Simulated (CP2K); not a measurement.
Input and output of a self-consistent single point for VCu3S4 (P-43m, 8 atoms in the cell) (CP2K).

Computed with LDA (Pade form), GPW, DZVP-MOLOPT-SR-GTH basis, GTH-PADE potentials (GTH_POTENTIALS) (CP2K).

```
VCu3S4
1.0
    5.36988     0.00000     0.00000
    0.00000     5.36988     0.00000
    0.00000     0.00000     5.36988
V Cu S
1 3 4
Direct
  0.00000   0.00000   0.00000
  0.00000   0.50000   0.00000
  0.50000   0.00000   0.00000
  0.00000   0.00000   0.50000
  0.76292   0.23708   0.76292
  0.23708   0.23708   0.23708
  0.23708   0.76292   0.76292
  0.76292   0.76292   0.23708
```

Reference input (self-consistent single point, DFT PBEsol, GPW, DZVP-MOLOPT-SR-GTH basis, GTH-PBE potentials (GTH_POTENTIALS)): CUTOFF = 600 Ry; REL_CUTOFF = 40 Ry; SMEAR/METHOD = FERMI_DIRAC; ELECTRONIC_TEMPERATURE = 580.23 K; KPOINTS/SCHEME = MONKHORST-PACK 5 5 5; XC_FUNCTIONAL = PBE:PBESOL; V/BASIS_SET = DZVP-MOLOPT-SR-GTH; V/POTENTIAL = GTH-PBE-q13; Cu/BASIS_SET = DZVP-MOLOPT-SR-GTH; Cu/POTENTIAL = GTH-PBE-q11; S/BASIS_SET = DZVP-MOLOPT-SR-GTH; S/POTENTIAL = GTH-PBE-q6. This run's input differs from it in these lines:

```diff
@@ -43,6 +43,3 @@
     &XC
-      &XC_FUNCTIONAL
-        &PBE
-          PARAMETRIZATION PBESOL
-        &END PBE
+      &XC_FUNCTIONAL PADE
       &END XC_FUNCTIONAL
@@ -83,3 +80,3 @@
       BASIS_SET DZVP-MOLOPT-SR-GTH
-      POTENTIAL GTH-PBE-q13
+      POTENTIAL GTH-PADE-q13
     &END KIND
@@ -87,3 +84,3 @@
       BASIS_SET DZVP-MOLOPT-SR-GTH
-      POTENTIAL GTH-PBE-q11
+      POTENTIAL GTH-PADE-q11
     &END KIND
@@ -91,3 +88,3 @@
       BASIS_SET DZVP-MOLOPT-SR-GTH
-      POTENTIAL GTH-PBE-q6
+      POTENTIAL GTH-PADE-q6
     &END KIND
```

Output (repeated stretches shortened):

```
 SCF WAVEFUNCTION OPTIMIZATION

  Step     Update method      Time    Convergence         Total energy    Change
     1 NoMix/Diag. 0.20E+00      -     1.81053718      -257.2731736439 -2.57E+02
     2 Broy./Diag. 0.20E+00      -     1.01960774      -259.1819142858 -1.91E+00
     3 Broy./Diag. 0.20E+00      -     0.13130156      -260.1994362676 -1.02E+00
     4 Broy./Diag. 0.20E+00      -     0.21352349      -258.6065859589  1.59E+00
     5 Broy./Diag. 0.20E+00      -     0.18957775      -256.7579328525  1.85E+00
     6 Broy./Diag. 0.20E+00      -     0.12089128      -257.4760169921 -7.18E-01
   [... 11 lines left out ...]
    18 Broy./Diag. 0.20E+00      -     0.00002019      -256.9026637959 -1.82E-04
    19 Broy./Diag. 0.20E+00      -     0.00000233      -256.9026929653 -2.92E-05
    20 Broy./Diag. 0.20E+00      -     0.00000239      -256.9027810052 -8.80E-05
    21 Broy./Diag. 0.20E+00      -     0.00000038      -256.9027865833 -5.58E-06
  *** SCF run converged in    21 steps ***

  Overlap energy of the core charge distribution:               0.00000002967775
  Self energy of the core charge distribution:               -417.05725346413504
  Core Hamiltonian energy:                                    119.64523652686458
  Hartree energy:                                              80.67186541970565
  Exchange-correlation energy:                                -40.16263502021365
  Electronic entropic energy:                                  -0.00000007516530
  Fermi energy:                                                 0.15550862513369

  Total energy:                                              -256.90278658326611
  Total energy (extrapolated to T->0):                       -256.90278654568345

                     Mulliken Population Analysis

   [... lines left out ...]

 STRESS| Analytical stress tensor [bar]
 STRESS|                        x                   y                   z
 STRESS|      x       -3.72974520045E+04  -3.12825180377E-05   3.08208087285E-04
 STRESS|      y       -3.12825180377E-05  -3.72974526016E+04  -6.59918316483E-05
 STRESS|      z        3.08208087285E-04  -6.59918316483E-05  -3.72974273031E+04
 STRESS| 1/3 Trace                                            -3.72974439698E+04
```

The run converged in 21 iterations. Against the reference run the pressure goes from -0.63 to -3.73 GPa, the largest force goes from 0.117 to 0.220 eV/Å and the gap on the mesh goes from 1.230 to 1.196 eV.

The starting cell comes from a database of computed structures (which also holds hypothetical and non-ambient phases and stackings), without a prior relaxation at this level. Values carry the incompleteness of an atom-centred basis. With a pressure of about -4 GPa the cell is away from its equilibrium volume at this level.

Cost on one core of a shared machine: roughly 2 min.
